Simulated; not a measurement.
# Several settings converged on FePt (P4mm, 2 atoms in the cell)

```yaml
crystal:
  lattice:
    - [2.73360, 0.00000, 0.00000]
    - [0.00000, 2.73360, 0.00000]
    - [0.00000, 0.00000, 3.72855]
  atoms:
    - { symbol: Fe, position: [0.00000, 0.00000, 0.01341], spin: 3.0 }
    - { symbol: Pt, position: [0.50000, 0.50000, 0.50000] }
```
(The spins are starting values, not results.)

Base method: PBE (plane waves, PAW).

Base settings: basis.ecutwfc = 420 eV; kpoints.mp_grid.grid = 12 12 9; hamiltonian.xc = pbe; hamiltonian.pseudopotentials = {kind: paw} (the program's default PAW files); magnetization.spin_polarized = true; scf.occupations.method = gaussian; scf.occupations.width = 0.1 eV.

The count of work is k-points × plane waves × bands × iterations; it is no time. Core times come from one kind of shared machine, to one figure; runs under 30 s give none.

**The k-point mesh at a smearing width of 0.3 eV**

In this ladder: scf.occupations.width = 0.3 eV.

Only quantities that move along the ladder and can be compared are tabulated.

| kpoints.mp_grid.grid | free energy less the last step's (meV/atom) | pressure (GPa) | largest difference of a force vector from the last step's (eV/Å) | net moment (μB/atom) | count of work / last |
|---|---|---|---|---|---|
| 4 4 3 | -21.14 | 1.34 | 0.059 | 1.648 | 0.0091 |
| 5 5 4 | 33.35 | 3.97 | 0.007 | 1.771 | 0.014 |
| 6 6 5 | -11.55 | 1.48 | 0.004 | 1.644 | 0.023 |
| 7 7 6 | 10.84 | 2.13 | 0.005 | 1.652 | 0.030 |
| 9 9 7 | 2.08 | 1.84 | 0.000 | 1.641 | 0.045 |
| 11 11 8 | -0.78 | 1.77 | 0.001 | 1.649 | 0.080 |
| 13 13 10 | -0.86 | 1.84 | 0.000 | 1.654 | 0.13 |
| 19 19 14 | 0.09 | 1.90 | 0.000 | 1.655 | 0.33 |
| 28 28 21 | 0.00 | 1.89 | 0.000 | 1.655 | 1.0 |

Coarsest kpoints.mp_grid.grid that holds the forces within 0.02 eV/Å of the last step, with all finer ones: 5 5 4, at 0.014 of the last step's count of work; the step before is off by 0.059 eV/Å.

Coarsest kpoints.mp_grid.grid that holds the pressure within 0.2 GPa of the last step, with all finer ones: 9 9 7, at 0.045 of the last step's count of work; the step before is off by 0.24 GPa.

Coarsest kpoints.mp_grid.grid that holds the free energy within 5 meV/atom of the last step, with all finer ones: 9 9 7, at 0.045 of the last step's count of work; the step before is off by 11 meV/atom.

**The width of Gaussian smearing**

In this ladder: kpoints.mp_grid.grid = 20 20 15.

Narrow widths need finer meshes than wide ones, so the last steps can hold mesh noise.

Only quantities that move along the ladder and can be compared are tabulated; pressure and forces are left out, as mesh noise rules them at narrow widths.

```tsv
scf.occupations.width	free energy less the last step's (meV/atom)	energy extrapolated to zero width less the last step's (meV/atom)	net moment (μB/atom)	core time / last (rough)
1 eV	-236.60	48.92	1.406	1.0
0.5 eV	-45.60	6.09	1.634	1
0.3 eV	-14.90	0.45	1.655	1
0.2 eV	-6.32	0.03	1.655	1.0
0.1 eV	-1.25	0.01	1.652	1.0
0.05 eV	0.00	0.00	1.648	1
```

Widest scf.occupations.width that holds the free energy within 5 meV/atom of the last step, with all finer ones: 0.1 eV; the step before is off by 6.3 meV/atom.

Widest scf.occupations.width that holds the energy extrapolated to zero width within 0.5 meV/atom of the last step, with all finer ones: 0.3 eV; the step before is off by 6.1 meV/atom.

Widest scf.occupations.width that holds the net moment within 0.02 μB/atom of the last step, with all finer ones: 0.5 eV; the step before is off by 0.24 μB/atom.

The extrapolation to zero width removes most of the smearing's effect on the energy.

**The width of cold smearing**

In this ladder: kpoints.mp_grid.grid = 20 20 15; scf.occupations.method = cold.

Narrow widths need finer meshes than wide ones, so the last steps can hold mesh noise.

Only quantities that move along the ladder and can be compared are tabulated; pressure and forces are left out, as mesh noise rules them at narrow widths.

```csv
scf.occupations.width,free energy less the last step's (meV/atom),net moment (μB/atom),core time / last (rough)
0.5 eV,15.79,1.703,1
0.3 eV,3.10,1.670,1
0.2 eV,0.66,1.654,1.0
0.1 eV,0.15,1.649,1
0.05 eV,0.00,1.646,1
```

Widest scf.occupations.width that holds the net moment within 0.02 μB/atom of the last step, with all finer ones: 0.2 eV; the step before is off by 0.024 μB/atom.

Widest scf.occupations.width that holds the free energy within 1 meV/atom of the last step, with all finer ones: 0.2 eV; the step before is off by 3.1 meV/atom.

On the base run: the starting cell has typed, rounded lattice constants, without a prior relaxation at this level. Its lattice was rescaled by up to half a per cent. One atom was moved a little off its site on purpose. The magnetic order is the one reached from the typed start; others were not searched systematically. The program's pressure includes its estimate of the finite-basis (Pulay) stress.

Left out of this page: 4 runs of the series outside the window shown, repeating another row's setting, or not comparable; 1 run of the series unsound by tests on forces, stress, charge or solver warnings.

Keys are those of the program.
